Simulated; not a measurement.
Start from CuAu (space group P4/mmm, No. 123; relaxed with 0.1 eV smearing).

```yaml
crystal:
  lattice:
    - [2.86941, 0.00000, 0.00000]
    - [0.00000, 2.86941, 0.00000]
    - [0.00000, 0.00000, 3.64523]
  atoms:
    - { symbol: Cu, position: [0.00000, 0.00000, 0.00000] }
    - { symbol: Au, position: [0.50000, 0.50000, 0.50000] }
```

Cartesian axes are those of the cell as printed.

Method: DFT with PBE, PAW potentials and a 420 eV plane-wave cutoff, spin-orbit coupling left out.

Strains are applied to the cell and any free atomic positions relax.

One change was made to it. Results:

```tsv
quantity	base	after
pressure (mean of the normal stresses, compression positive)	0.0 GPa	-1.4 GPa
energy relative to the base (free energy F)	0 meV/atom	+0.7 meV/atom
```

Question: Which change produced these results?
(A) uniaxial strain ε_xx = −2.00 %
(B) uniaxial strain ε_xx = +1.50 %
(C) uniaxial strain ε_xx = +1.00 %
(D) uniaxial strain ε_xx = −0.50 %
(E) uniaxial strain ε_xx = +2.50 %

Answer: C, uniaxial strain ε_xx = +1.00 %. For comparison, the pressure in the other runs: uniaxial strain ε_xx = +1.50 % gives -2.0 GPa; uniaxial strain ε_xx = −2.00 % gives 3.1 GPa; uniaxial strain ε_xx = +2.50 % gives -3.2 GPa; uniaxial strain ε_xx = −0.50 % gives 0.7 GPa.

No phonon test of stability was made. All final runs are without spin polarisation.
